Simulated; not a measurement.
Computed paths: Ti vacancy in TiAl3 (I4/mmm), neutral cell

Defect migration in TiAl3 (I4/mmm): Ti vacancy, neutral cell. Level of theory: PBE, PAW (plane waves to 420 eV).

Cell of 72 host sites held at the relaxed PBE lattice; a 2×2×2 k-point mesh shifted by half a step; Fermi-Dirac width 0.10 eV, spin-restricted; finite-size errors left in. Static, classical nuclei. Forms of the defect that were not tried may lie lower.

Barriers: single points on a 3×3×4 k-point mesh shifted by half a step at the bands' geometries (they differ from the bands' own by up to 0.09 eV, and are uncertain by about as much).

```csv
Route,Start site over the lowest site run (eV),Hop (Å),Forward barrier (eV),Backward barrier (eV),Neighbours at the start,Neighbours at the saddle,Saddle order,"Forward, on the band's own sampling (eV)"
"Al moves across to the other sublattice, leaving an antisite beside a new vacancy",0.00,2.91,2.14,0.29,"2 Al at 2.70, 2 Al at 2.78, 3 Al at 2.84, Al at 2.89; 2 Ti at 2.86, Ti at 2.88 Å","2 Al at 2.54, 2 Al at 2.66, Al at 3.03, Al at 3.08, 2 Al at 3.23; Ti at 3.13 Å","not checked, on a symmetry element",2.17
a nearby Ti atom hops onto the vacant site,0.00,3.85,5.84,5.84,"4 Al at 2.72, 8 Al at 2.88 Å","2 Al at 2.43, 2 Al at 2.50 Å","not checked, on a symmetry element",5.93
```

Paths come from climbing-image nudged elastic band runs. Of the routes that converged and passed our checks, the lowest saddle point lies 2.14 eV above the lowest of the sites run (Al moves across to the other sublattice, leaving an antisite beside a new vacancy); other sites, such as split forms, and other routes may lie lower. A band can be held on a symmetry element, so unchecked saddle points there may be too high.
